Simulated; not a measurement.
**CdF2: strain along the normal**

CdF2 (fluorite, Fm-3m, 13.725 Å³/atom at rest) under an equal strain ε in the (001) plane with the normal axis free, as in a coherent film. PBE in a plane-wave DFT program (PAW, default set), 420 eV, 10×10×10 Γ-centred mesh, Fermi-Dirac smearing 0.05 eV; ions are relaxed within the symmetry of each cell.

Here s stands for strain and y for normal strain.

```csv
strain (%),normal strain (%)
-1.50,1.11
-1.00,0.73
-0.50,0.36
0.00,0.00
0.50,-0.35
1.00,-0.69
1.50,-1.02
3.00,?
```

Fit y of the 7 rows that show it with a straight line. Means: s 0, y 0.020. About the means, the sum of products is -4.9700 and the sum of squares of s is 7.0000; the slope is their ratio. Least squares gives y = 0.020 - 0.7100·s. Residuals (row less fit): 0.025, 0.000, -0.015, -0.020, -0.015, 0.000, 0.025; standard error 0.020 (degrees of freedom: 5). The slope, -0.71 ± 0.01, is the elastic response of the normal axis, −2C12/C11 for this plane.

Task: Predict the withheld y at s = 3.00 from the fit, and compare with the calculation.

Result: y = 0.020 - 0.7100 × 3.0 = -2.110%. The calculation gives -1.93%, 0.180% above the prediction (5.9 % of the range of y in the table with this row filled in). The row lies outside the fitted rows, so this is an extrapolation. From the scatter of the fitted rows alone, a prediction at this place has a standard error of 0.032%, so the miss is 5.6 times that.

One order more, fitted to all 13 runs of the series, follows each within 0.01, so the miss is the next term of a smooth law. Rows are the converged runs of the series near zero and its far end; series whose fitted rows scatter by over a few per cent of the range, as at a crossing or softening among them, aren't shown in this form. Most that stay on the fit to the last digits aren't either.
